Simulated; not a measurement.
**Point defect O interstitial in zinc-blende AlP**

Method: PBE, PAW (plane waves to 420 eV). The supercell holds 64 host sites (2×2×2 repeats of the unit cell), with a 2×2×2 shifted k-point sampling for the final energies. Site at the start: void with 4P nearest. Charged cells carry a point-charge image correction with potential alignment at far atoms. Dielectric constants: PBE linear response of the host. Host gap at this level: 1.63 eV. A cell of this size leaves errors of a few tenths of an eV. The semilocal functional narrows the gap, so deep levels can fall outside it. Spin–orbit coupling is left out. Each state is the lowest found from its start.

Formation energies E_f are given with the Fermi level at the valence-band maximum. Chemical conditions: Al-rich (Δμ(O) = -4.96 eV, bounded by corundum; only phases computed here count, gases as isolated molecules at 0 K); P-rich (Δμ(O) = -4.12 eV, bounded by corundum; only phases computed here count, gases as isolated molecules at 0 K). Reference phases: O: O2 molecule in a box.

The name describes the start; the neighbours show where the added atom ended.

| charge | moment (μB) | largest move off a lattice site (Å) | neighbours of the added atom at the end (Å) | image correction with alignment (eV) | E_f, Al-rich (eV) | E_f, P-rich (eV) | above the lowest spin state (eV) |
|---|---|---|---|---|---|---|---|
| +1* | 1.0 | 0.45 | Al 1.94, Al 1.95, Al 1.95, Al 1.95 | – | – | – | 0.00 |
| 0† | 2.0 | 0.43 | Al 1.95, Al 1.95, Al 1.95, Al 1.95 | 0.00 | 4.98 | 4.13 | 0.00 |
| 0* | not spin-polarised | 0.44 | Al 1.95, Al 1.95, Al 1.96, Al 1.98 | – | – | – | 0.03 |
| −1† | 1.0 | 0.44 | Al 1.95, Al 1.95, Al 1.98, Al 1.99 | 0.12 | – | – | 0.00 |
| −2 | not spin-polarised | 0.41 | Al 1.98, Al 1.98, Al 1.98, Al 1.98 | 0.46 | 5.57 | 4.72 | 0.00 |

* At this level the carrier isn't localised at the defect: at charge +1 holes occupy the valence band. Such a state is shallow or no state of the defect, and this cell gives it no level.

† Not settled in this cell, so no level is given: charge 0: a level filled in part, carriers not clearly localised; charge −1: a level filled in part, carriers not clearly localised.

No other site or start that was run ended lower by more than 0.1 eV.

Flagged in the runs: a doubtful potential alignment, a strain field that reaches the edge of the cell.
